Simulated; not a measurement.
Magnetic orders in MnO

Consider MnO in the rock salt structure (space group Fm-3m, No. 225; a = 4.4721 Å; ferromagnetic).

Each order is relaxed in cell and atoms; arrows give the starting signs on the magnetic atoms.

All numbers come from plane-wave PAW DFT at the PBEsol+U (U_eff on d states: Mn 3.90 eV) level (unnamed code 420 eV), no spin-orbit coupling.

Notes on the quantities. energy relative to the base: σ→0; to 0.01 eV only: unlike meshes or grids.

```csv
case,band gap,energy relative to the base,shortest interatomic distance
base,zero,0.00 eV/atom,2.236 Å
"↑↓ start, q = (0, 0, 1/2), 4 atoms",1.63 eV,-0.04 eV/atom,2.223 Å
"↑↓ start, q = (0, 1/2, 1/2), 4 atoms",0.52 eV,-0.02 eV/atom,2.221 Å
non-magnetic,zero,+1.81 eV/atom,2.046 Å
```

The magnetic state is the one reached from the starting moments; the real material's order can differ, and small cells can't hold many antiferromagnetic ones. Whether these cells are dynamically stable was not tested. In both antiferromagnetic cells the gap is the same in either spin channel. Spin-polarised in the final run: ↑↓ start, q = (0, 0, 1/2), 4 atoms, base and ↑↓ start, q = (0, 1/2, 1/2), 4 atoms; the other runs are not. In its common phase, real MnO is an antiferromagnetic insulator at low temperature.
